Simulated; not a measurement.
# Amorphous carbon, 512 atoms, cooled at 50 K/ps under 3 GPa

Prepared with LCBOP (C.lcbop) run with LAMMPS: heated to 4700 K at 1.8 g/cm3, cooled to 500 K at 50 K/ps under 3 GPa, released and minimised. Geometry as solved with PBE, support functions at accuracy medium on the grid of 420 eV (unnamed code).

The relaxation was stopped after a set number of steps, with force components up to 2.079 eV/Å left.

```xyz
512
Lattice="16.93 0.00 0.00 0.00 16.93 0.00 0.00 0.00 16.93" Properties=species:S:1:pos:R:3 pbc="T T T"
C     16.03     4.20     5.48
C     16.25     2.97     4.90
C      0.30     4.03     4.71
C      6.46     1.15     1.48
C     16.60    15.14     4.34
C      3.68     1.84     5.32
C     16.10     7.07     5.13
C      2.41     1.96     8.45
C     16.61    17.14     7.52
C     16.76     1.40     8.34
C      0.96     2.27     8.71
C      3.60     2.86     8.18
C      2.51     0.58     8.03
C      2.87    16.64     9.05
C     14.24     4.01     9.42
C     16.64     5.38    10.34
C     16.19     1.13    10.75
C     17.02    17.19    11.25
C      4.37    14.28    10.92
C      3.26    13.56    10.75
C      1.08    15.89    17.04
C      1.33    16.33    15.75
C     16.51     4.27    13.56
C     15.70     3.07    16.07
C     15.46    17.40    17.01
C     16.79     1.23    17.13
C     17.01     3.86    15.88
C      1.23     3.09    16.12
C      1.90     5.85     1.98
C      0.56     5.92     1.42
C     16.24     3.89     1.86
C     16.35     5.27     2.16
C     15.27     5.85     2.95
C      1.28     8.56     3.37
C      2.01     8.57     2.05
C      3.66    10.01     6.89
C      1.40     7.59     4.52
C      2.53     6.81     4.84
C     17.32     7.59     5.58
C      2.58    11.04     6.90
C     15.02     9.25    10.10
C     16.73     7.56     9.20
C      3.00     6.72     6.18
C      3.43     7.97     9.13
C      0.40     6.28     9.47
C      1.79     6.18     9.44
C     17.06     8.29     8.02
C     13.46     4.97    10.08
C     16.62     4.00     9.93
C      3.70     4.61    12.32
C      3.86     6.98    11.46
C      2.72     7.83    11.45
C      0.70     6.22    14.69
C      3.86     7.16    14.87
C     12.03     5.81    13.04
C     17.09     7.05    15.93
C     14.91     2.71    17.27
C     14.35     1.29    17.45
C     16.46     8.46    15.94
C     16.73     9.24    14.79
C      3.00     6.51     1.24
C      3.26     7.91     1.63
C     13.66     8.47     1.61
C      1.31     9.35     1.18
C      1.91     9.81     4.18
C      5.52     9.80     5.39
C      5.43    11.27     3.48
C      0.99    11.85     5.21
C      4.07     9.78     5.58
C      6.07    10.89     4.76
C     14.83    12.00     7.98
C     16.00    12.94     6.17
C      0.90     7.66     6.95
C      1.55    12.12    11.25
C     15.99    11.90     7.14
C      2.48    13.41     5.99
C     17.25    11.48    10.57
C      1.18    10.72    11.32
C     14.81    13.88    10.28
C     15.23    12.73     9.93
C     13.27     4.55    11.44
C      1.82     6.57    13.62
C     11.67    11.56    11.29
C      4.36     8.44    14.28
C      1.79     7.57    12.55
C      0.91     8.61    12.70
C     15.91     7.37    11.49
C     14.68    13.76    14.63
C     14.31     9.05    17.36
C     16.75     9.49     1.41
C      3.64    13.23    15.42
C      4.16    12.94     2.23
C      1.73    10.23    17.07
C      5.83    10.41     2.50
C      0.61    11.05    16.80
C      3.12    10.34     4.62
C     16.37    12.14     1.98
C     17.10    13.82     4.18
C      1.32     4.21     3.81
C      1.44     3.01     2.99
C     16.84    12.82     5.12
C      2.17    12.74     4.67
C      1.46    13.54     3.63
C     17.09    16.27     6.44
C     12.61    12.70     7.30
C      2.23    14.67     6.59
C      1.54    15.95     6.35
C      2.38    17.03     6.72
C      2.92    12.46     6.96
C      3.40    13.29     8.06
C     14.01    17.56     9.73
C     15.59     0.75     9.34
C     15.88    11.59    10.50
C     16.83    14.99    14.03
C     17.37    16.08    11.91
C      1.60    15.15    11.67
C     16.08    13.94    14.63
C      1.20    15.39    14.62
C     15.55    15.98     0.46
C     16.72    15.29     0.31
C      3.02    12.07    14.77
C     15.69    13.08    16.76
C     16.58    13.94     0.62
C      1.55    13.77     2.25
C      4.26    12.09     3.40
C      3.92    14.43     2.33
C      3.60     1.90     3.88
C      2.16     5.28     3.21
C      4.90     1.61     3.36
C      6.04     1.93     4.19
C      8.14     1.54     3.28
C      8.80     3.85     3.25
C      6.54    16.47     4.34
C      2.48    15.28     9.16
C      4.71    16.77     5.98
C      5.59     3.22     4.87
C      0.60     0.49     2.67
C      4.21    16.95     9.64
C      4.59     2.77     5.88
C      8.69     3.35     9.07
C      4.51     1.29     9.94
C      3.50     2.26     9.58
C      0.89     3.42     9.52
C      2.06     3.97    10.23
C      2.38    14.78    10.54
C      3.68     3.27    11.92
C      3.08     3.08    10.65
C      3.46     5.91    16.96
C      4.54     2.43    12.79
C      4.42     2.90    14.24
C      1.84     0.74    15.64
C      3.15     1.05    15.23
C      4.20    16.96    15.56
C      4.89    17.40    16.80
C      3.51     2.45    15.17
C     12.27    10.09     3.35
C      6.27     0.79    17.04
C      7.77     5.35     1.62
C      2.67     3.50    15.96
C      7.09     0.88     4.12
C      7.69     1.72     1.99
C      4.29     5.32     4.85
C      6.76     5.86     2.40
C      6.38     5.46     3.75
C      4.46     3.05     7.22
C      4.25     6.03     6.10
C      3.22     5.82     4.07
C      6.44     8.73     5.66
C      5.47     4.49     4.41
C      5.44     6.30     6.84
C      6.68     5.99     6.14
C      6.81     7.53     8.35
C      8.55     3.75    10.41
C      8.19     5.08    10.80
C      2.57     6.99     8.62
C      2.17     7.15     7.22
C      2.39     5.30    10.43
C      3.22     6.15    14.04
C      5.40     8.20    13.19
C      4.84     8.03    11.82
C      3.10     4.69    16.41
C      6.85     7.30    16.04
C      3.42     5.61    11.38
C      1.26     9.94    12.42
C      4.32     6.82    16.11
C      5.57     7.62     1.11
C      5.58     7.23    16.66
C      8.21     8.63     0.68
C      8.26     2.81     1.18
C      8.31     4.04     1.99
C      4.47     8.55     1.45
C      6.36     7.23     2.17
C      6.96     9.48     2.57
C      6.56     8.23     3.17
C      5.60    13.94    16.77
C      6.85    14.98    15.01
C      6.52     7.84     4.54
C      7.66     8.76     6.44
C     11.46    11.13     2.84
C      9.98    10.93     2.97
C      7.39    11.34     4.98
C      8.54    10.48     4.97
C      9.70    11.03     4.28
C     10.66    11.88     5.06
C      5.51     7.30     7.81
C      4.56     8.26     8.31
C     16.88    10.74     7.16
C      3.66    11.24    10.02
C      2.91     8.73    10.32
C      3.71     9.92    10.60
C      2.83    12.27    10.57
C      9.01    10.74     9.91
C      4.91     9.30    10.98
C      3.11    10.48    16.71
C      2.16    11.97    13.65
C      3.93     9.64    14.69
C      1.38    10.74    13.60
C     17.39    10.55    14.61
C      3.43    10.75    15.30
C      8.88    14.59    13.34
C      8.14     9.57     1.59
C      9.07    11.86     0.99
C      4.21    12.33     0.96
C      4.44    13.14    16.69
C      2.22    15.82     1.02
C      2.88    17.08     1.45
C      4.21     0.59     1.10
C      6.21    15.26     3.39
C      4.94    15.14     2.88
C      7.79    12.53     8.06
C      2.39     2.02     3.07
C      2.06     0.76     2.39
C      3.25    11.80     4.26
C      4.60    12.94     8.63
C      5.74    13.65     9.16
C      5.21    14.73     9.95
C      4.56    11.59     9.02
C      5.62     1.85    12.14
C      3.56     0.52     5.96
C      1.82    12.86    12.59
C      9.79     9.73    13.74
C     10.02     9.85    12.20
C      1.90    14.21    12.77
C     10.55    16.54    11.60
C      8.94     9.91    11.20
C     10.53    13.00    12.92
C      2.26    14.77    14.09
C      3.52    14.54    14.85
C      4.76     9.98     1.56
C     16.53    12.87    15.54
C      4.39    15.58    15.32
C     10.43     0.42    12.82
C      8.52    15.90    13.62
C      7.33    16.14    14.29
C      2.57    14.70     1.75
C      5.18     1.10     2.07
C     10.63     2.46     3.95
C     10.78    16.22     3.54
C     10.41     5.61     3.54
C     11.58     4.94     4.19
C      8.02    13.71     4.20
C     12.28     1.64     5.76
C     11.16     1.40     4.78
C     10.35     6.16    10.99
C      2.69    14.52     7.98
C      8.76     1.99     8.71
C     11.57     4.87     7.58
C     10.51     3.87     7.56
C     10.06     1.56     8.23
C     10.67     0.91     9.41
C      7.56     1.28     9.01
C      7.03     1.56    10.33
C      6.38    16.15     8.59
C      7.26     1.84    14.04
C      5.70     1.62    10.70
C     12.82     3.25    11.69
C      6.98     1.84    12.63
C     11.04     2.79    15.50
C      7.43     3.21    14.76
C      8.67     3.36    15.63
C      9.74    16.67    13.88
C      7.29     0.74    16.13
C      8.61     2.50    16.84
C     14.16     6.31    14.54
C      8.65     1.05    16.50
C     12.27     1.49     1.88
C      9.87     6.63     1.17
C     10.63     6.43     2.42
C      9.21     4.98     4.14
C      8.79     5.26     5.38
C     11.80     9.09     4.30
C     11.20     9.63     5.47
C      8.03     5.59     6.48
C      8.70     5.53     7.87
C      6.57     6.43     4.74
C      9.19     7.88     8.14
C      9.28     4.24     8.15
C      8.50     6.68    12.72
C      9.40     6.56     8.57
C     10.44     6.09     9.51
C      7.84     1.92    11.55
C      9.09     2.70    11.36
C      7.38     5.89    10.04
C      6.99     7.15     9.77
C      7.26     7.31    14.67
C      5.08     4.25    14.32
C      4.07     5.12    13.60
C      8.39     6.58    14.17
C      6.39     4.06    14.58
C     10.39     5.17    14.85
C      7.78     7.85    12.48
C      6.71     7.95    13.49
C      9.96     3.87    15.27
C      9.60     6.35    14.88
C     10.10     7.56    15.56
C      7.93     7.43    17.06
C     11.80     7.23     2.67
C     12.47     7.74     1.54
C      8.54     6.32     0.87
C     10.57     7.26    17.00
C      9.12    10.72     1.79
C     10.10     9.12     6.26
C     11.40    13.55     2.28
C     12.07    12.31     2.40
C     10.14     8.92     7.72
C     11.41    11.82     9.99
C      8.76     9.31     5.77
C      7.69    12.76     5.30
C      7.86     8.08     7.63
C     11.46    11.07     5.81
C     11.48    13.13     9.35
C      8.57    15.57     7.68
C      7.86    11.17     9.11
C     10.66     9.87     8.51
C      4.70     9.65     7.92
C      5.46    10.61     8.53
C      7.03     8.37    10.54
C      8.05     8.82    11.40
C     13.97    11.75    12.85
C     13.13    12.78    12.98
C     10.18     8.88    15.05
C     10.56     9.98    15.99
C      8.50    13.41    14.00
C      9.47    11.00    14.24
C      4.05    10.87     0.84
C      8.76    11.92    16.52
C      7.61    13.68    15.05
C     10.13    14.34    12.78
C     11.99    10.24    16.37
C     15.44    11.96     0.80
C      7.71    12.94    16.27
C      6.93    13.48     0.45
C      5.68    14.95    15.78
C      9.45    13.72     3.99
C      9.92    13.53     2.65
C     11.34    16.09     2.32
C     10.26    13.27     5.09
C     13.62     1.05     1.85
C      8.41    12.88     6.62
C      7.20    14.20     3.06
C      6.62    10.50     9.39
C      7.13    17.13     6.63
C      6.06    16.68     5.75
C     10.86     2.49     7.54
C      8.51    16.50     6.54
C      9.45    16.68     5.59
C      5.31    16.01     9.46
C      6.88    17.41     8.06
C      6.19     9.52    10.38
C     11.93    14.47    11.34
C      7.35    15.10     8.30
C      7.05    13.67     8.58
C     10.84    15.18    12.00
C     10.30    16.48    15.23
C     11.85    12.80    12.20
C     10.76     1.78    13.05
C      9.49    12.34    13.66
C      8.94    13.12     1.75
C      9.83     0.39    16.32
C     10.92     0.88    17.17
C      7.56    13.63     1.75
C     12.03    14.79     1.94
C      7.12     0.63    14.70
C      9.26     2.52     3.62
C     11.40    17.32     1.46
C     14.44     1.19     4.25
C      0.98     1.66    16.26
C     15.70     7.04     3.72
C     15.86     1.66     4.42
C     16.21    15.34     5.71
C     13.38     1.38     4.99
C     12.64     4.86     6.55
C     12.20     2.10     7.06
C     13.27     2.39     8.06
C     13.97     3.57     8.04
C     15.99     8.09    10.30
C     14.87    15.39     8.41
C     15.34     3.34    10.11
C     10.45    16.67    10.17
C     10.40     2.57    11.82
C     11.76     1.75     9.96
C     13.52     2.53    12.79
C     14.96     2.55    12.51
C     17.12     4.82    14.71
C     14.28     1.45    14.78
C     15.80     2.99    13.61
C     11.58     2.21    14.31
C     13.04     2.03    14.00
C     11.35     2.29    16.89
C     13.36    12.45    16.68
C     15.34     2.49    14.84
C     14.89     3.51     1.50
C     14.30    13.46    16.06
C     17.26     2.86     2.03
C     11.98     2.68     1.16
C     12.37     3.60     2.24
C     11.59     3.63     3.48
C     12.53     6.90     5.17
C     12.12     7.71     4.06
C      0.84    10.73     4.30
C     13.90     4.46     6.85
C     15.03     5.04     6.10
C     13.67     7.25     6.10
C     13.71     8.09     7.12
C     12.25     5.53     5.29
C     11.63     5.72     8.75
C     12.76     6.12     9.55
C     16.48     9.59     7.89
C     16.08     5.94    11.49
C     11.36    10.16    11.84
C     11.41     6.53    11.90
C     12.23     7.69    11.48
C     11.65     2.63    11.00
C     13.60     9.38    12.61
C     12.34     9.10    12.14
C     13.38     5.44    12.59
C      9.11     5.90    11.62
C     11.79     5.49    14.39
C     14.39     8.39    13.26
C     14.12     7.76    14.45
C     12.93     6.00    15.17
C     12.66     7.18    16.01
C     13.27     8.25    15.47
C     13.25     9.41    16.32
C     13.77     4.08     2.25
C     14.09     5.15     3.05
C     11.90     7.38    17.20
C     14.29     8.84     2.88
C     12.49    11.50    16.28
C     16.75     9.17     2.98
C     14.37    11.33     3.13
C      0.30    13.34     1.67
C     16.64    10.48     3.64
C     15.74    11.51     3.18
C     15.58     8.32     3.18
C     11.49    13.31     7.95
C     14.24     8.40     8.33
C     11.29    14.35    10.00
C     14.29    10.67     8.07
C      1.20    11.09     6.52
C     15.14     9.59     8.54
C     14.98     6.42     5.90
C     10.48    15.38     9.45
C      9.83    15.05     8.22
C     10.46    10.85     9.37
C     13.83     8.32     9.65
C     15.01    10.47    10.95
C     14.23    10.64    12.10
C     14.52     5.66    13.32
C     15.80     5.29    12.74
C     12.87     7.46    10.27
C     15.67     8.03    12.78
C      9.53    11.06    15.70
C     15.78     8.90    17.21
C      0.30     6.45    17.13
C     16.55    10.96     0.96
C     13.71    10.08     3.30
C     13.51    12.12     2.25
C     14.01    12.10     1.01
C     13.22    10.36     7.31
C     12.43    11.37     6.77
C     15.06    16.24     2.67
C     16.43    16.30     3.34
C     17.09     1.55     1.57
C     14.55    15.51     1.46
C     13.92    13.07     7.64
C     14.29     0.42     2.93
C     15.50    14.27     6.39
C     10.40    14.04     7.48
C      9.66    13.45     6.41
C     14.62    14.39     7.46
C     15.68    16.52     8.37
C     14.43    15.14     9.76
C     13.82    16.18    10.43
C     10.42    16.97     4.68
C     13.09     1.55     9.30
C     13.79    13.98    13.52
C     13.90    15.14    12.68
C     13.15    15.35    11.55
C     15.52     2.39    11.16
C     16.70     8.49    13.54
C     16.35    15.79    12.98
C     14.90    16.17    13.09
C     14.35    16.89    14.19
C     11.42    15.76    15.45
C     12.66    15.41    15.73
C     13.61    16.47    15.32
C     14.14     0.70    16.09
C     17.23    11.66    15.57
C     16.72     0.73     3.86
C     13.34    14.89     1.16
C     13.30    14.43    16.66
```
